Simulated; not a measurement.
**Short convergence ladders for a (110) slab of CdSe (cut from a parent of space group no. 216; 8 atoms in the cell)**

```xyz
8
Lattice="6.0803 0.0000 0.0000 0.0000 4.2994 0.0000 0.0000 0.0000 20.4491" Properties=species:S:1:pos:R:3 pbc="T T T"
Cd     0.0000     1.0748     9.1497
Cd     3.0401     3.2245     7.0000
Cd     0.0000     1.0748    13.4491
Cd     3.0401     3.2245    11.2994
Se     1.5201     1.0748     7.0000
Se     4.5602     3.2245     9.1497
Se     1.5201     1.0748    11.2994
Se     4.5602     3.2245    13.4491
```

Base method: LDA (PW92), default PAW files made with PBE (plane waves).

Base settings: basis.ecutwfc = 30.9 Ry; kpoints.mp_grid.grid = 2 3 1; hamiltonian.xc = lda; hamiltonian.pseudopotentials = {kind: paw} (the program's default PAW files); scf.occupations.method = fermi_dirac; scf.occupations.width = 0.0007 Ry.

The count of work is k-points × plane waves × bands × iterations; it is no time. Core times come from one kind of shared machine, to one figure; runs under 30 s give none.

**The vacuum**

The mesh stays at the base's, so the ladder's end is converged at best in this setting alone.

Only quantities that move along the ladder and can be compared are tabulated; the gap is left out on so coarse a mesh.

```csv
vacuum between outermost atoms (Å),free energy less the last step's (meV/atom),largest difference of a force vector from the last step's (eV/Å),count of work / last
3.0,-87.36,1.089,0.26
4.0,-14.20,0.263,0.29
5.0,-1.34,0.048,0.31
6.0,-0.05,0.010,0.30
7.0,-0.02,0.003,0.32
8.0,-0.02,0.001,0.39
10.0,-0.01,0.001,0.45
12.0,0.01,0.000,0.51
14.0,0.00,0.001,0.56
17.0,0.01,0.000,0.64
20.0,0.01,0.001,0.73
25.0,0.00,0.000,0.86
30.0,0.00,0.000,1.0
```

Smallest vacuum between outermost atoms (Å) that holds the free energy within 1 meV/atom of the last step, with all finer ones: 6.0, at 0.30 of the last step's count of work; the step before is off by 1.3 meV/atom.

Smallest vacuum between outermost atoms (Å) that holds the forces within 0.005 eV/Å of the last step, with all finer ones: 7.0, at 0.32 of the last step's count of work; the step before is off by 0.010 eV/Å.

**The k-point mesh**

Only quantities that move along the ladder and can be compared are tabulated.

```tsv
kpoints.mp_grid.grid	free energy less the last step's (meV/atom)	largest difference of a force vector from the last step's (eV/Å)	gap on the mesh (eV)	count of work / last	core time / last (rough)
1 2 1	102.50	0.257	0.689	0.042	–
2 2 1	100.63	0.175	0.672	0.083	–
2 3 1	21.12	0.041	0.717	0.083	–
3 4 1	5.50	0.012	0.734	0.12	–
4 5 1	1.66	0.003	0.741	0.19	–
4 6 1	0.62	0.002	0.743	0.25	–
5 7 1	0.23	0.001	0.744	0.25	0.3
6 8 1	0.10	0.001	0.745	0.42	0.5
7 9 1	0.05	0.000	0.745	0.42	0.6
8 11 1	0.01	0.000	0.745	0.62	0.6
9 12 1	0.00	0.000	0.745	0.73	1
10 14 1	0.00	0.000	0.745	1.0	1
```

Coarsest kpoints.mp_grid.grid that holds the free energy within 5 meV/atom of the last step, with all finer ones: 4 5 1, at 0.19 of the last step's count of work; the step before is off by 5.5 meV/atom.

Coarsest kpoints.mp_grid.grid that holds the forces within 0.02 eV/Å of the last step, with all finer ones: 3 4 1, at 0.12 of the last step's count of work; the step before is off by 0.041 eV/Å.

**The plane-wave cutoff**

The mesh stays at the base's, so the ladder's end is converged at best in this setting alone.

Only quantities that move along the ladder and can be compared are tabulated; the gap is left out on so coarse a mesh.

```tsv
basis.ecutwfc	free energy less the last step's (meV/atom)	largest difference of a force vector from the last step's (eV/Å)	count of work / last
15.4 Ry	5434.23	0.142	0.12
18.4 Ry	976.61	0.031	0.16
21.7 Ry	106.86	0.013	0.18
26.1 Ry	3.33	0.001	0.28
30.9 Ry	1.52	0.000	0.36
37.1 Ry	0.62	0.000	0.47
46.3 Ry	0.22	0.000	0.65
61.7 Ry	0.00	0.000	1.0
```

Coarsest basis.ecutwfc that holds the forces within 0.01 eV/Å of the last step, with all finer ones: 26.1 Ry, at 0.28 of the last step's count of work; the step before is off by 0.013 eV/Å.

Coarsest basis.ecutwfc that holds the free energy within 1 meV/atom of the last step, with all finer ones: 37.1 Ry; the step before is off by 1.5 meV/atom.

On the base run: the starting cell has typed, rounded lattice constants, without a prior relaxation at this level. The slab is cut from that crystal, and its faces are unrelaxed. Its lattice was rescaled by up to half a per cent. Spin polarisation is off, though cut faces can carry moments; a gap of a slab can lie between surface states. In the base run, forces exceed 1 eV/Å.

Left out of this page: 1 run of the series outside the window shown, repeating another row's setting, or not comparable.

Keys are those of the program.
